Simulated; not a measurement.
Consider HfO$_{2}$ (space group P4_2/nmc, No. 137; a = 3.568 Å, c = 5.167 Å).

It is then changed as follows: cell and atoms relaxed at a pressure of 50 GPa, which brings the tetragonal structure almost to cubic fluorite.

Levels (PAW, earlier PAW set): PBEsol (420 eV, no spin-orbit coupling); r2SCAN (500 eV, no spin-orbit coupling).

The geometry is relaxed with PBEsol.

PBEsol lowest conduction level above the VBM at special points: Γ 4.00 eV; M 4.00 eV; X 4.58 eV; Z 4.97 eV
PBEsol width of the top valence band: 2.02 eV
PBEsol pressure: 49.99 GPa

Q: How does going to r2SCAN change the lowest conduction level above the VBM at special points, width of the top valence band and pressure?

A: The lowest conduction level above the VBM at special points goes from Γ 4.00 eV; M 4.00 eV; X 4.58 eV; Z 4.97 eV to Γ 4.69 eV; M 4.69 eV; X 5.22 eV; Z 5.65 eV; the width of the top valence band grows by 0.034 eV (2.02 eV → 2.06 eV); the pressure rises by 5.06 GPa, from 49.99 GPa to 55.05 GPa.

Single points use the geometry relaxed with PBEsol. Their cutoffs differ, which shifts pressures a little. Spin-orbit coupling, missing from the scalar runs, can matter with Hf. The levels and masses belong to the bands next to the band gap. Load acts through the strain it causes; cell and atoms are relaxed under it. Whether these cells are dynamically stable was not tested. Competing high-pressure phases were not computed. This is not the structure that HfO2 has at room temperature and ambient pressure.
